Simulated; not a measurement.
Response to strain in MgMn6Sn6

The reference is MgMn6Sn6 (space group P6/mmm, No. 191; a = 5.362 Å, c = 8.820 Å; ferromagnetic; a cell from a computed database, its experimental status unchecked). Axes: x lies along a and z along c of the hexagonal cell.

Strains are applied to the cell and any free atomic positions relax; under biaxial strain the out-of-plane vector relaxes too.

Method: PBEsol/PAW, spin-orbit coupling left out.

Notes on the quantities. pressure: mean of the normal stresses, compression positive.

| case | volume per atom | largest site moment | pressure |
|---|---|---|---|
| base | 16.89 Å³ | 2.34 μB | 0.0 GPa |
| biaxial strain −1.75 %, plane normal [001], relaxed out of plane | 16.44 Å³ | 2.30 μB | 3.5 GPa |
| isotropic strain +1.68 % | 17.76 Å³ | 2.42 μB | -5.2 GPa |
| uniaxial strain ε_yy = +0.40 % | 16.96 Å³ | 2.35 μB | -0.5 GPa |

The magnetic state is the one reached from the starting moments; the real material's order can differ, and small cells can't hold many antiferromagnetic ones. Without a gap, meshes like the base's 8×8×5 leave anisotropic stresses uncertain by several tenths of a GPa, and small strain energies with them. No phonon test of stability was made.
